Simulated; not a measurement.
## Worked example: self-consistent single point of FeAs₂ (P1, 6 atoms in the cell) in the unnamed code

Level of theory: LDA (PW92), PAW files made with PBE (plane waves; the unnamed code).

Input:

Unnamed-code input:
```yaml
crystal:
  lattice:
    - [5.246100, 0.000000, 0.000000]
    - [0.000000, 5.960220, 0.000000]
    - [0.000000, 0.000000, 2.873880]
  atoms:
    - { symbol: Fe, position: [0.004789, -0.004795, 0.002855] }
    - { symbol: Fe, position: [0.484005, 0.499740, 0.497243] }
    - { symbol: As, position: [0.186257, 0.362821, -0.016444] }
    - { symbol: As, position: [0.826840, 0.639876, 0.004105] }
    - { symbol: As, position: [0.674414, 0.146299, 0.493326] }
    - { symbol: As, position: [0.323695, 0.856058, 0.518916] }
basis:
  ecutwfc: 420.0
kpoints:
  mp_grid: { grid: [3, 3, 5] }
hamiltonian:
  xc: lda
  pseudopotentials: { paw: { folder: ./paw }, kind: paw }
scf:
  occupations: { method: fermi_dirac, width: 0.01 }
output:
  forces: true
  eigenvalues: true
  stress: true
```

Output (repeated stretches shortened):

```
WARN dft: RAYON_NUM_THREADS=1 ignored (pool sized by the plan → 1); use --threads N
Pseudopotentials: kind: paw
Pseudopotential: Fe, paw, valence charge 16
Pseudopotential: As, paw, valence charge 15
Crystal: 6 atoms, lattice volume = 89.860 Å³
Basis set: ecut = 420 eV, 1731 PW (Γ)
Bands: 56, of which v1, the nominal top of the filled ones, is band 46 counted from 1 (45 counted from 0)
Symmetry: 1 space group operations
Space group: P1 (ITA 1), of the structure as read, at distance tolerance 4.5e-5 Å
k-points: 23 of 45 (time reversal used)
PAW frozen core: Fe, regenerated for the run's functional, and the local potential with it
PAW frozen core: As, regenerated for the run's functional, and the local potential with it
Initial density: superposition of atomic densities (chi_scale 0.1, normalization cell, long waves kept (reshape's long-wave potential 0.00 eV rms))
Initial wavefunctions: pseudopotential atomic-orbital guess
Eigensolver: davidson
Functional: x = slater, c = lda
SCF iter   1: F=—  HF=-27947.454230 eV  |F-HF|=—  |Δ(HF+E_count)|=         —  Δρ=2.88e-1  dr2=1.02e2  ethr=3.10e-3  ⟨swp⟩=5.7  Hψ=4236  notcnv=0
all-band conjugate gradients solve this SCF's bands
preconditioner: auto → Kerker (q_TF=auto, 2.739 Å⁻¹)
SCF iter   2: F=—  HF=-27939.156785 eV  |F-HF|=—  |Δ(HF+E_count)|=    8.30e0  Δρ=7.92e-2  dr2=1.25e1  ethr=3.10e-3  ⟨swp⟩=3.0  Hψ=2855  notcnv=0  defer=54
SCF iter   3: F=—  HF=-27937.122683 eV  |F-HF|=—  |Δ(HF+E_count)|=    2.03e0  Δρ=3.03e-2  dr2=1.96e0  ethr=3.10e-3  ⟨swp⟩=3.0  Hψ=2069  notcnv=0  defer=48
SCF iter   4: F=—  HF=-27936.791904 eV  |F-HF|=—  |Δ(HF+E_count)|=   3.31e-1  Δρ=1.04e-2  dr2=1.01e-1  ethr=2.13e-3  ⟨swp⟩=3.0  Hψ=1895  notcnv=0  defer=48
SCF iter   5: F=—  HF=-27936.764578 eV  |F-HF|=—  |Δ(HF+E_count)|=   2.73e-2  Δρ=3.55e-3  dr2=1.06e-2  ethr=1.10e-4  ⟨swp⟩=3.2  Hψ=2523  notcnv=0  defer=42
SCF iter   6: F=—  HF=-27936.760385 eV  |F-HF|=—  |Δ(HF+E_count)|=   4.19e-3  Δρ=1.27e-3  dr2=2.49e-3  ethr=1.16e-5  ⟨swp⟩=2.6  Hψ=2342  notcnv=0  defer=42
SCF iter   7: F=—  HF=-27936.759788 eV  |F-HF|=—  |Δ(HF+E_count)|=   5.97e-4  Δρ=7.39e-4  dr2=3.74e-4  ethr=2.70e-6  ⟨swp⟩=2.0  Hψ=2285  notcnv=0  defer=42
SCF iter   8: F=—  HF=-27936.759591 eV  |F-HF|=—  |Δ(HF+E_count)|=   1.97e-4  Δρ=2.17e-4  dr2=4.61e-5  ethr=4.06e-7  ⟨swp⟩=2.0  Hψ=2253  notcnv=0  defer=42
SCF iter   9: F=—  HF=-27936.759595 eV  |F-HF|=—  |Δ(HF+E_count)|=   3.53e-6  Δρ=1.12e-4  dr2=1.17e-5  ethr=5.01e-8  ⟨swp⟩=2.0  Hψ=2310  notcnv=0  defer=42
SCF iter  10: F=—  HF=-27936.759594 eV  |F-HF|=—  |Δ(HF+E_count)|=   1.27e-6  Δρ=4.15e-5  dr2=7.96e-7  ethr=1.27e-8  ⟨swp⟩=1.1  Hψ=1282  notcnv=0  defer=42
SCF iter  11: F=—  HF=-27936.759593 eV  |F-HF|=—  |Δ(HF+E_count)|=   2.16e-7  Δρ=1.61e-5  dr2=1.37e-7  ethr=8.66e-10  ⟨swp⟩=2.0  Hψ=2303  notcnv=0  defer=42
SCF iter  12: F=-27936.759593 eV  HF=-27936.759593 eV  |F-HF|=2.38e-8  |Δ(HF+E_count)|=   4.01e-8  Δρ=5.92e-6  dr2=3.23e-8  ethr=1.09e-10  ⟨swp⟩=11.7  Hψ=5785  notcnv=0
SCF 1 converged in 12 iterations: F = -27936.759593 eV  dr2 = 3.23e-8
SCF converged after 12 iterations
Free energy (F): -27936.759593 eV
Harris-Foulkes:  -27936.759593 eV  (|F-HF|=2.38e-8)
Internal energy: -27936.759593 eV  (E = F + TS)
E sigma→0 (E₀):  -27936.759593 eV
Fermi energy:    14.177571 eV
--- Per-component energies (eV) ---
  E_band       = -1251.084463
  E_kinetic    = 1067.500415
  E_local      = -11611.757697  (includes V_loc(G=0)·N_el)
  E_nonlocal   = -970.213487
  E_hartree    = 5989.743586
  E_xc         = -507.017832
  E_vxc        = -588.039974  (∫ρ·V_xc dr)
  E_paw        = -10373.754776  (= ΣΔE_a)
  E_vpaw       = -1128.064150  (= ΣTr[D̂ρ^β])
  E_aug_tail   = -0.001874  (compensation charges beyond the density's cutoff)
  E_ewald      = -11540.361917
  E_core_change = 9.103989  (= ΣΔE_core)
  E_smearing   = -0.000000  (= −TS)
  E_closure    = 0.000000  (closes the sum)
  Σ components = -27936.759593   (vs F -27936.759593, Δ=0.00e0)
--- Forces (eV/Å), atoms counted from 1 ---
  atom   1  Fe    -0.48554497     0.61743190    -0.02204618
  atom   2  Fe     1.65885790     0.29917951    -0.06155244
  atom   3  As    -0.84550465    -0.62116869     0.30894731
  atom   4  As    -0.51463327    -0.10675169    -0.04811512
  atom   5  As     0.52499806    -0.70318779     0.08699977
  atom   6  As    -0.33817107     0.51447024    -0.26423315
  max |Σ_I F_I| component: 2.65e-5 eV/Å
--- Stress (GPa, compression-positive) ---
       -5.787116       0.079621      -0.632434
        0.079618      -7.074146      -0.040498
       -0.632433      -0.040498      -5.218942
  P = ⅓ Tr σ = -6.0267 GPa (-60.267 kbar)
  The stress holds the Pulay correction. Without it, at fixed plane waves, as pw.x and ABINIT print it: P = -6.0995 GPa
--- Band table (eV; the first three rows and the last of 23) ---
  k-point 0: bands = ["-71.6762", "-71.5804", "-38.3241", "-38.2535", "-38.2172", "-38.1528", "-37.9281", "-37.8212", "-21.6025", "-21.5819", "-21.5552", "-21.5380", "-21.5058", "-21.4972", "-21.4906", "-21.4745", "-21.4634", "-21.4616", "-21.4510", [...]
  k-point 1: bands = ["-71.6745", "-71.5788", "-38.3453", "-38.2518", "-38.2377", "-38.1513", "-37.9262", "-37.8193", "-21.5864", "-21.5665", "-21.5609", "-21.5438", "-21.5027", "-21.4933", "-21.4797", "-21.4761", "-21.4688", "-21.4616", "-21.4559", [...]
  k-point 2: bands = ["-71.6717", "-71.5760", "-38.3799", "-38.2714", "-38.2486", "-38.1483", "-37.9230", "-37.8162", "-21.5706", "-21.5620", "-21.5533", "-21.5430", "-21.5116", "-21.4884", "-21.4788", "-21.4764", "-21.4653", "-21.4590", "-21.4548", [...]
  k-point 22: bands = ["-71.6745", "-71.5788", "-38.3453", "-38.2518", "-38.2377", "-38.1513", "-37.9262", "-37.8193", "-21.5863", "-21.5665", "-21.5607", "-21.5438", "-21.5028", "-21.4937", "-21.4793", "-21.4765", "-21.4691", "-21.4624", [...]
```

The run converged in 12 iterations.

The starting cell comes from a database of computed structures (which also holds hypothetical and non-ambient phases and stackings), without a prior relaxation at this level. Its atoms were displaced at random from the sites of space group no. 58. With a pressure of about -6 GPa the cell is away from its equilibrium volume at this level. Forces in this geometry exceed 1 eV/Å. The unnamed code's pressure includes its estimate of the finite-basis (Pulay) stress.
